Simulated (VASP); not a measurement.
# CsBr: stress against strain

CsBr (CsCl type, Pm-3m, 42.200 Å³/atom and stress up to 0.06 GPa in the relaxed cell, cube axes along x, y and z) under an equal strain ε along x and y, with z held. PBE in VASP (plane waves, PAW), 480 eV, 8×8×8 Γ-centred mesh, Gaussian smearing 0.05 eV; ions are relaxed, or left where forces stay under 0.02 eV/Å, within the symmetry of each cell. Against the start cell, which lies near the measured one, the relaxed cell differs by 6.9 % in volume; the values below rest on it. Stress is positive for a compressed cell.

Here s stands for strain and y for stress xx.

| strain (%) | stress xx (GPa) |
|---|---|
| -3.00 | ? |
| -1.50 | 0.58 |
| -1.00 | 0.40 |
| -0.50 | 0.22 |
| 0.00 | 0.06 |
| 0.50 | -0.10 |
| 1.00 | -0.25 |
| 1.50 | -0.40 |

Q: Using a straight line, estimate the missing y at s = -3.00 from the other rows, showing the fit.

A: Means: s 0, y 0.073. About the means, the sum of products is -2.2800 and the sum of squares of s is 7.0000; the slope is their ratio. Least squares gives y = 0.073 - 0.3257·s. Residuals (row less fit): 0.018, 0.001, -0.016, -0.013, -0.010, 0.003, 0.016; standard error 0.015 (degrees of freedom: 5). The slope gives the elastic constants C11 + C12 = 32.6 ± 0.6 GPa (± standard error of the fit, which holds the terms cut off). At the withheld row, y = 0.073 - 0.3257 × (-3.0) = 1.050 GPa. The calculation gives 1.18 GPa, 0.130 GPa above the prediction (8.2 % of the range of y in the table). The row lies outside the fitted rows, so this is an extrapolation. From the scatter of the fitted rows alone, a prediction at this place has a standard error of 0.023 GPa, so the miss is 5.7 times that.

A polynomial of degree 2 through the 12 other runs of the series gives 1.17 there, so most of the miss is curvature that the fit leaves out. Rows are the converged runs of the series near zero and its far end, less any whose ions stayed unrelaxed beside relaxed ones; series whose fitted rows scatter by over a few per cent of the range, as at a crossing or softening among them, aren't shown in this form. Most that stay on the fit to the last digits aren't either.
